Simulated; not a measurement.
# Several settings converged on KNbO3 (Pm-3m, 5 atoms in the cell)

```
CELL_PARAMETERS angstrom
      3.99990     0.00000     0.00000
      0.00000     3.99990     0.00000
      0.00000     0.00000     3.99990
ATOMIC_POSITIONS crystal
  K  0.00000 0.00000 0.00000
  Nb 0.50000 0.50000 0.50000
  O  0.50000 0.00000 0.50000
  O  0.00000 0.50000 0.50000
  O  0.50000 0.50000 0.00000
```

Base method: PBEsol, default PAW files made with PBE (plane waves).

Base settings: basis.ecutwfc = 420 eV; kpoints.mp_grid.grid = 6 6 6; hamiltonian.xc = pbesol; hamiltonian.pseudopotentials = {kind: paw} (the program's default PAW files); scf.occupations.method = fermi_dirac; scf.occupations.width = 0.01 eV.

The count of work is k-points × plane waves × bands × iterations; it is no time. Core times come from one kind of shared machine, to one figure; runs under 30 s give none.

**Zone-centre phonons against the mesh**

In this ladder: scf.occupations.method = fixed; scf.occupations.width = default; phonons.method = dfpt; phonons.dielectric = true; phonons.rigid_motions = translations.

Frequencies are those of the unrelaxed cell, without the LO-TO term of polar crystals. Cubic KNbO3 is the high-temperature phase: in a static calculation its soft polar mode is imaginary, which the table leaves out. The lowest real mode needn't be the same one on the coarsest meshes.

Only quantities that move along the ladder and can be compared are tabulated.

```csv
kpoints.mp_grid.grid,highest zone-centre frequency (cm⁻¹),lowest real optical frequency (cm⁻¹),core time / last (rough)
2 2 2,329.2,176.8,–
3 3 3,450.8,100.3,–
4 4 4,469.4,177.5,–
5 5 5,474.0,177.6,–
8 8 8,475.8,177.7,0.1
10 10 10,475.9,177.7,0.2
12 12 12,475.9,177.7,0.6
15 15 15,475.9,177.7,1
```

Coarsest kpoints.mp_grid.grid that holds the highest zone-centre frequency within 5 cm⁻¹ of the last step, with all finer ones: 5 5 5; the step before is off by 6.4 cm⁻¹.

**The size of the supercell around a displaced atom**

On KNbO3 (Pm-3m, 10 atoms in the cell), and larger cells.

Steps: 2 x 1 x 1 supercell, one O atom moved by 0.02 angstrom along z; 2 x 2 x 1 supercell, one O atom moved by 0.02 angstrom along z; and so on, with the mesh thinned in proportion.

Only quantities that move along the ladder and can be compared are tabulated.

```tsv
atoms	largest change of a force by the displacement (eV/Å)	count of work / last
10	0.1021	0.098
20	0.1023	0.22
40	0.1084	0.44
60	0.1093	1.0
```

Smallest size that holds the largest change of a force by the displacement within 0.002 eV/Å of the last step, with all finer ones: 40, at 0.44 of the last step's count of work; the step before is off by 0.0069 eV/Å.

On the base run: the starting cell has typed, rounded lattice constants, without a prior relaxation at this level. Its lattice was rescaled by up to half a per cent.

Left out of this page: 1 run of the series outside the window shown, repeating another row's setting, or not comparable.

Keys are those of the program.
